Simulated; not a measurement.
Structures of equal composition on the (000-1) surface of 4H silicon carbide (C plane on top): (√3x√3)R30° Au adatom at H3; (√3x√3)R30° Au adatom at T4. The slabs share one bottom face, and each structure is named by its start. These are constructed structures in small cells; real faces may alloy, dewet or reconstruct in larger ones, and not all known structures of the face are among them. Slabs of about 11 Å with all that they carry, Fermi-Dirac smearing of 0.025 eV. Bottom of the slabs: H caps. Relaxed from the named starts with such symmetry as they have, on meshes of like density; energies extrapolated to zero smearing; no spin-orbit coupling, no U. Spin-polarised runs, if any, are marked in brackets, and their order is one that fits the cell; the others ran without spin. Where a second, spin-polarised start was run, the lower counts.

Host crystal: 4H silicon carbide, with a band gap (PBE, scalar-relativistic without spin-orbit coupling).

Computed with r2SCAN, at the PBE geometry (plane waves to 500 eV, PAW).

Q: Put the candidates in order of energy per 1x1 cell, lowest first, for r2SCAN, at the PBE geometry.

A: (√3x√3)R30° Au adatom at H3 (0.000 eV, no gap over 0.04 eV on the mesh), (√3x√3)R30° Au adatom at T4 (0.027 eV, no gap over 0.04 eV on the mesh)
